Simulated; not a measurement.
Starting geometry of a relaxation of a model of amorphous Si24O49Ag2, as a machine-learned potential (CHGNet) left it. It is a model cell: composition and starting density were chosen by hand, and all elements were melted together.

```yaml
crystal:
  lattice:
    - [10.43358, 0.00000, 0.00000]
    - [0.00000, 10.43358, 0.00000]
    - [0.00000, 0.00000, 10.43358]
  atoms:
    - { symbol: Si, position: [0.66731, 0.91531, 0.81958] }
    - { symbol: Si, position: [0.39320, 0.46664, 0.01430] }
    - { symbol: Si, position: [0.03733, 0.18391, 0.05369] }
    - { symbol: Si, position: [0.26538, 0.07123, 0.12441] }
    - { symbol: Si, position: [0.43485, 0.53426, 0.55335] }
    - { symbol: Si, position: [0.37722, 0.50988, 0.28369] }
    - { symbol: Si, position: [0.69992, 0.64784, 0.67525] }
    - { symbol: Si, position: [0.40718, 0.90191, 0.96089] }
    - { symbol: Si, position: [0.40329, 0.00499, 0.38636] }
    - { symbol: Si, position: [0.76182, 0.89637, 0.10716] }
    - { symbol: Si, position: [0.13907, 0.02882, 0.49982] }
    - { symbol: Si, position: [0.63329, 0.21094, 0.75068] }
    - { symbol: Si, position: [0.21979, 0.69436, 0.92435] }
    - { symbol: Si, position: [0.98728, 0.11434, 0.35082] }
    - { symbol: Si, position: [0.67496, 0.45983, 0.92021] }
    - { symbol: Si, position: [0.34472, 0.30331, 0.76708] }
    - { symbol: Si, position: [0.93632, 0.46540, 0.02855] }
    - { symbol: Si, position: [0.08250, 0.59047, 0.27377] }
    - { symbol: Si, position: [0.21404, 0.56053, 0.65513] }
    - { symbol: Si, position: [0.51506, 0.77973, 0.21908] }
    - { symbol: Si, position: [0.85265, 0.25478, 0.56467] }
    - { symbol: Si, position: [0.07447, 0.14894, 0.75219] }
    - { symbol: Si, position: [0.94144, 0.53725, 0.52959] }
    - { symbol: Si, position: [0.06523, 0.83241, 0.12894] }
    - { symbol: O, position: [0.39506, 0.41271, 0.16160] }
    - { symbol: O, position: [0.98517, 0.59729, 0.39498] }
    - { symbol: O, position: [0.53642, 0.50934, 0.97193] }
    - { symbol: O, position: [0.00538, 0.51788, 0.16043] }
    - { symbol: O, position: [0.29584, 0.58978, 0.01212] }
    - { symbol: O, position: [0.98481, 0.53215, 0.89988] }
    - { symbol: O, position: [0.72465, 0.04124, 0.13345] }
    - { symbol: O, position: [0.36038, 0.04458, 0.00215] }
    - { symbol: O, position: [0.66963, 0.31212, 0.86605] }
    - { symbol: O, position: [0.27998, 0.96793, 0.47861] }
    - { symbol: O, position: [0.10684, 0.02804, 0.65521] }
    - { symbol: O, position: [0.46716, 0.86673, 0.33887] }
    - { symbol: O, position: [0.31393, 0.63624, 0.55843] }
    - { symbol: O, position: [0.07789, 0.51249, 0.60642] }
    - { symbol: O, position: [0.22302, 0.52745, 0.30756] }
    - { symbol: O, position: [0.34024, 0.44009, 0.66655] }
    - { symbol: O, position: [0.75583, 0.87228, 0.94426] }
    - { symbol: O, position: [0.95306, 0.22226, 0.68250] }
    - { symbol: O, position: [0.44227, 0.82168, 0.08831] }
    - { symbol: O, position: [0.11764, 0.17313, 0.42779] }
    - { symbol: O, position: [0.70974, 0.55825, 0.80207] }
    - { symbol: O, position: [0.68755, 0.06517, 0.77791] }
    - { symbol: O, position: [0.91178, 0.85556, 0.13741] }
    - { symbol: O, position: [0.87598, 0.39950, 0.51370] }
    - { symbol: O, position: [0.29902, 0.82145, 0.88514] }
    - { symbol: O, position: [0.19392, 0.62730, 0.78833] }
    - { symbol: O, position: [0.47482, 0.22504, 0.73154] }
    - { symbol: O, position: [0.51900, 0.90942, 0.85714] }
    - { symbol: O, position: [0.34655, 0.35991, 0.91060] }
    - { symbol: O, position: [0.77684, 0.47752, 0.03668] }
    - { symbol: O, position: [0.70601, 0.25362, 0.61962] }
    - { symbol: O, position: [0.02132, 0.96715, 0.40826] }
    - { symbol: O, position: [0.04133, 0.11383, 0.90473] }
    - { symbol: O, position: [0.09274, 0.75245, 0.99478] }
    - { symbol: O, position: [0.66909, 0.78991, 0.18387] }
    - { symbol: O, position: [0.68945, 0.80154, 0.71019] }
    - { symbol: O, position: [0.43793, 0.45417, 0.42073] }
    - { symbol: O, position: [0.86298, 0.16737, 0.43370] }
    - { symbol: O, position: [0.97609, 0.13305, 0.19567] }
    - { symbol: O, position: [0.15576, 0.95794, 0.12682] }
    - { symbol: O, position: [0.11536, 0.73963, 0.24204] }
    - { symbol: O, position: [0.20730, 0.23703, 0.74388] }
    - { symbol: O, position: [0.57047, 0.59185, 0.59955] }
    - { symbol: O, position: [0.34317, 0.07552, 0.25693] }
    - { symbol: O, position: [0.51003, 0.09328, 0.45190] }
    - { symbol: O, position: [0.18857, 0.20324, 0.09210] }
    - { symbol: O, position: [0.46555, 0.63548, 0.25406] }
    - { symbol: O, position: [0.96051, 0.31228, 0.02451] }
    - { symbol: O, position: [0.83387, 0.63196, 0.59513] }
    - { symbol: Ag, position: [0.89374, 0.71045, 0.89599] }
    - { symbol: Ag, position: [0.63451, 0.08502, 0.30140] }
```

Computed with PBE, scalar-relativistic without spin-orbit coupling (plane waves to 420 eV, PAW). Sampling: the zone centre alone; Fermi-Dirac width 0.02 eV; no spin polarisation. The cell is held.

Cut-offs for bonds: Si-Si 2.60 Å, Si-O 1.98 Å, Si-Ag 2.82 Å, O-O 1.58 Å, O-Ag 2.53 Å, Ag-Ag 3.19 Å. Two cations that share two anions don't count as bonded, nor two that share one unless they lie closer than Si-Si 2.38 Å, Si-Ag 2.74 Å, Ag-Ag 3.10 Å.

Q: What does the relaxation do?

A: The energy falls by 4 meV/atom in 11 steps, and the largest force component goes from 0.96 to 0.021 eV/Å. Self-consistency was reached. Stress components of up to 1.5 GPa stay. Mean coordination at one set of cut-offs (metal atoms count anions alone where O, N, F or Cl are present): Si 4.04 to 4.00, O 2.06 to 2.06, Ag 2.50 to 2.50.

Q: Which 6 atoms move most, and how (Å, apart from the cell's own change and a common shift)?

A: 
```csv
atom,dx,dy,dz
Ag75,0.08,0.24,-0.18
Ag74,0.02,-0.08,-0.23
O34,0.15,0.14,0.14
O31,-0.02,0.04,-0.24
O69,0.06,0.17,-0.09
O56,0.16,-0.01,0.08
```
